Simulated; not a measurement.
Substrate model: beta-cristobalite SiO2(111) with single silanols, 2x2 cell, lowest Si atoms H-capped and held; cell 10.3 x 10.3 Å at 60°; in-plane lattice constant set by hand; about 7 Å thick over the host's atoms, 24 atoms held. Calculation: PBE-D3(BJ) (plane waves to 420 eV, PAW). Sampling: 1x1x1 k points. The slab states were run without spin polarisation. Results hold for this slab, coverage and mesh. Each barrier is the saddle point's height over the relaxed start (climbing-image NEB, finished by a saddle search where needed); no vibrational corrections are included. The saddle order is not shown. The ends were relaxed from one prepared geometry each.

The reaction: H2O attacks the fragment of BCl3 (once exchanged) and HCl forms, starting from the surface left by an earlier step (BCl3 exchanges a ligand with a surface O-H group and HCl forms), after HCl has left.

Start:

```
atom     x (Å)  y (Å)   z (Å)
------  ------  -----  ------
O(50)    7.686  4.047   9.104
H(53)   12.032  3.936   9.746
H(55)    9.597  7.972   9.496
B(a0)    8.419  4.191  10.249
Cl(a1)   9.832  3.008  10.476
Cl(a3)   8.861  5.901  10.814
O(b0)    7.310  3.720  11.455
H(b1)    6.998  4.548  11.875
H(b2)    6.549  3.339  10.967
```

End:

```
atom     x (Å)  y (Å)   z (Å)
------  ------  -----  ------
O(50)    7.754  4.250   9.156
H(53)   12.742  4.789   9.871
H(55)   10.760  8.353   9.707
B(a0)    8.716  4.542  10.057
Cl(a1)   9.387  3.244  11.068
Cl(a3)  12.001  6.729  11.007
O(b0)    9.237  5.794  10.291
H(b1)   10.784  6.213  10.808
H(b2)    8.944  6.520   9.705
```

Problem. Give the geometry at the top of the path.

Solution. 
| atom | x (Å) | y (Å) | z (Å) |
|---|---|---|---|
| O(50) | 7.66 | 4.30 | 9.20 |
| H(53) | 12.10 | 4.58 | 9.84 |
| H(55) | 10.06 | 7.83 | 9.59 |
| B(a0) | 8.36 | 4.09 | 10.31 |
| Cl(a1) | 9.27 | 2.64 | 10.74 |
| Cl(a3) | 10.11 | 5.83 | 10.59 |
| O(b0) | 7.81 | 4.84 | 11.54 |
| H(b1) | 8.66 | 5.50 | 11.58 |
| H(b2) | 7.03 | 5.36 | 11.26 |
It lies 0.46 eV over the start.

The cristobalite slab is an idealised model of a hydroxylated silica surface, not a relaxed bulk phase.
